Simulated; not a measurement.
# AlB2: response to strain

The parent structure is AlB$_{2}$ (space group P6/mmm, No. 191; a = 2.997 Å, c = 3.266 Å; relaxed with 0.1 eV smearing). Axes: x lies along a and z along c of the hexagonal cell.

Strains are applied to the cell and any free atomic positions relax; under biaxial strain the out-of-plane vector relaxes too; under stress the whole cell relaxes.

All numbers come from PBEsol (plane waves to 420 eV, PAW, no spin-orbit coupling).

Notes on the quantities. pressure: mean of the normal stresses, compression positive.

```tsv
variant	pressure	shortest interatomic distance	space group
base	0.0 GPa	1.730 Å	P6/mmm (No. 191)
biaxial strain +1.49 %, plane normal [001], relaxed out of plane	-6.2 GPa	1.756 Å	P6/mmm (No. 191)
biaxial strain +3.77 %, plane normal [001], relaxed out of plane	-14.4 GPa	1.796 Å	P6/mmm (No. 191)
biaxial strain +4.02 %, plane normal [001], relaxed out of plane	-15.2 GPa	1.800 Å	P6/mmm (No. 191)
isotropic strain +4.33 %	-19.6 GPa	1.805 Å	P6/mmm (No. 191)
uniaxial strain ε_yy = −3.38 %	8.4 GPa	1.681 Å	Cmmm (No. 65)
uniaxial stress, 2 GPa tension along z	–	1.730 Å	P6/mmm (No. 191)
```

Stability under load was not tested beyond the relaxation. All final runs are without spin polarisation. An odd electron count without spin: AlB2.

The program is a first-principles code.
